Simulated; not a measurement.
# A computed series for CoO: element substitutions

Base system: CoO in the zinc blende structure (space group F-43m, No. 216; ferromagnetic).

```xyz
2
Lattice="0.0000 2.1756 2.1756 2.1756 0.0000 2.1756 2.1756 2.1756 0.0000" Properties=species:S:1:pos:R:3 pbc="T T T"
Co     2.1756     2.1756     2.1756
O      3.2634     3.2634     3.2634
```

Each row replaces one element on all its sites; cell and atoms are relaxed.

Level of theory: Kohn–Sham DFT with the PBEsol functional, run with PAW and 420 eV plane waves, without spin-orbit coupling.

```tsv
change	shortest interatomic distance	density
base	188.4 pm	6.04 g/cm³
O → Cl	221.6 pm	?
O → C	182.6 pm	?
Co → Ir	?	?
```

**Question.** What belongs in the blanks?

**Answer.** 
- O → Cl, density: 4.68 g/cm³
- O → C, density: 6.28 g/cm³
- Co → Ir, shortest interatomic distance: 203.6 pm
- Co → Ir, density: 13.31 g/cm³

A substituted structure can be a hypothetical phase: it was relaxed in the symmetry of its start and not tested for stability. The seeded moments were lost for O → C. No Hubbard U is applied, and the spin state is the run's own (CoCl ferromagnetic; CoO ferromagnetic; IrO without spin polarisation); such oxides and halides can in reality be antiferromagnetic insulators. The base started in R3m and relaxed to F-43m at this level.
